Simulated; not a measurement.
A computed series for GaP: response to strain

The reference is GaP in the zinc blende structure (space group F-43m, No. 216; a = 5.4513 Å). Axes: x, y, z lie along the cube axes.

Strains are applied to the cell and any free atomic positions relax.

Calculations: r2SCAN (PAW; 500 eV plane waves; no spin-orbit coupling).

Notes on the quantities. pressure: mean of the normal stresses, compression positive; energy relative to the base: free energy F.

```csv
case,pressure,smallest direct gap,energy relative to the base
base,0.00 GPa,2.36 eV,0 meV/atom
uniaxial strain ε_zz = −3.00 %,2.84 GPa,2.51 eV,+8.3 meV/atom
uniaxial strain ε_zz = −2.50 %,2.34 GPa,2.48 eV,+5.7 meV/atom
uniaxial strain ε_zz = −2.00 %,1.85 GPa,2.46 eV,+3.7 meV/atom
uniaxial strain ε_zz = −1.50 %,1.37 GPa,2.43 eV,+2.1 meV/atom
uniaxial strain ε_zz = −1.00 %,0.90 GPa,2.41 eV,+0.9 meV/atom
uniaxial strain ε_zz = −0.50 %,?,?,+0.2 meV/atom
```

### Question
Some entries are withheld; estimate them.

### Answer

- uniaxial strain ε_zz = −0.50 %, pressure: 0.45 GPa
- uniaxial strain ε_zz = −0.50 %, smallest direct gap: 2.39 eV

Whether these cells are dynamically stable was not tested.
